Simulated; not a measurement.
SrTe has the cubic space group Fm-3m (No. 225), the rock salt structure, Pearson symbol cF8. Cell: a = 6.5264 Å, b = 6.5264 Å, c = 6.5264 Å, α = 90.00°, β = 90.00°, γ = 90.00°. Sr on 4a is coordinated by 6 Te at 3.263 Å (octahedral). Te on 4b sees 6 Sr at 3.263 Å (octahedral). (Neighbours: up to the widest gap in distance over summed covalent radii, below 1.35, at either atom; cation-cation and far metal-metal contacts left out.)
(The calculation used a cell of 2 atoms; values per cell refer to that cell.)

Spin-orbit coupling is not included. Unless called populations, κ holds the coherence term between modes besides the Boltzmann populations.

Problem. Estimate the lattice thermal conductivity at 300 K from a three-phonon Boltzmann calculation with natural isotopes, DFT at the LDA level (third-order constants from a 54-atom supercell out to 6.9 Å, harmonic mesh 6×6×6, k mesh 6×6×6, scattering mesh 13×13×13).

Solution. κ = 14 W/(m K). The result is for a perfect infinite crystal and omits four-phonon processes.

The PAW data sets were generated under PBE and serve the other functionals too.
